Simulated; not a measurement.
Start from LiCl in the rock salt structure (space group Fm-3m, No. 225; a = 5.150 Å). Axes: x, y, z lie along the cube axes.

Level of theory: PBE, spin-orbit coupling left out.

Perturbation: every lattice vector is shortened by 3.00 %; the atoms relax in the strained cell.

Task: Predict the stress tensor and what it implies for the stiffness.

Result: Stress of the strained cell less that of the base (GPa, compression positive):
```
   3.54    0.00    0.00
   0.00    3.54    0.00
   0.00    0.00    3.54
```

Then B = −ΔP/(ΔV/V₀) with ΔV/V₀ = -0.0873 gives secant stiffness values (nonlinear terms included at this strain): B ≈ 41 GPa.

As a check, the harmonic strain energy −½ V₀ Δσ:ε is 17 meV/atom; the computed energy rise is 15 meV/atom.

Stability against distortions was not tested.
